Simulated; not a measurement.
A computed series for C: response to strain

Start from C in the diamond structure (space group Fd-3m, No. 227; a = 3.560 Å). Axes: x, y, z lie along the cube axes.

Strains are applied to the cell and any free atomic positions relax.

Level of theory: r2SCAN, scalar-relativistic without spin-orbit coupling.

Notes on the quantities. energy relative to the base: free energy F.

```
variant                      band gap  smallest direct gap                   gap character  shortest interatomic distance  energy relative to the base
---------------------------  --------  -------------------  ------------------------------  -----------------------------  ---------------------------
base                          4.36 eV              5.90 eV                               –                       154.2 pm                   0 meV/atom
tensor shear ε_xy = +1.14 %   4.28 eV              5.53 eV  indirect, Γ → Γ–X (75 % along)                       153.1 pm                +5.4 meV/atom
tensor shear ε_xy = +1.43 %   4.24 eV              5.44 eV  indirect, Γ → Γ–X (75 % along)                       152.8 pm                +8.5 meV/atom
tensor shear ε_xy = +1.71 %   4.19 eV              5.35 eV  indirect, Γ → Γ–X (75 % along)                       152.5 pm                 +12 meV/atom
tensor shear ε_xy = +0.29 %   4.36 eV                  ___  indirect, Γ → Γ–X (75 % along)                            ___                          ___
tensor shear ε_xy = +0.57 %   4.34 eV              5.71 eV  indirect, Γ → Γ–X (75 % along)                       153.6 pm                +1.3 meV/atom
tensor shear ε_xy = +0.86 %   4.31 eV              5.62 eV  indirect, Γ → Γ–X (75 % along)                       153.3 pm                +3.1 meV/atom
tensor shear ε_xy = +2.00 %   4.13 eV              5.26 eV  indirect, Γ → Γ–X (88 % along)                       152.3 pm                 +17 meV/atom
```

Problem. What belongs in the blanks?

Solution. 
- tensor shear ε_xy = +0.29 %, smallest direct gap: 5.80 eV
- tensor shear ε_xy = +0.29 %, shortest interatomic distance: 153.9 pm
- tensor shear ε_xy = +0.29 %, energy relative to the base: +0.3 meV/atom

No phonon test of stability was made. k-point labels follow each cell's own Brillouin zone. In the strained cells the conduction-band minimum is placed at the lowest of coarsely spaced k-points, so its jump from 75 % to 88 % along Γ–X is one step of that sampling, not a sudden move, and gap changes of some 0.01 eV are not resolved.
